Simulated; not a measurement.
For anatase TiO2 (I4₁/amd, No. 141, 6 atoms in the cell; start mp-34688; metastable phase), PBEsol (plane waves, PAW) gives:

- lattice constant a: 3.770 Å
- lattice parameter c: 9.552 Å
- cohesive energy: 7.34 eV/atom

### Question
What does r²SCAN (plane waves, PAW) give for the same quantities?

### Answer

- lattice constant a: 3.778 Å (grows by 0.2 %)
- lattice parameter c: 9.584 Å (goes up by 0.3 %)
- cohesive energy: 6.78 eV/atom (shrinks by 0.56 eV/atom)

Changes are worked out from the printed values.

Unless a cell is named, each level is at its own relaxed cell (PBEsol 11.31, r²SCAN 11.40 Å³/atom).

Cohesive energies are taken against spin-polarised free atoms with moments of 4 μB (Ti) and 2 μB (O) at both levels. The real Ti atom's ground state is a triplet (2 μB).

Caveats: the relaxation could not lower the start's symmetry, so the cell can be a saddle point above a distorted one (PBEsol, r²SCAN). The program's density-functional and Hartree–Fock values are scalar-relativistic unless marked +SOC, with PAW data made under PBE.

A start named mp-… is a Materials Project structure, which need not be a measured phase.
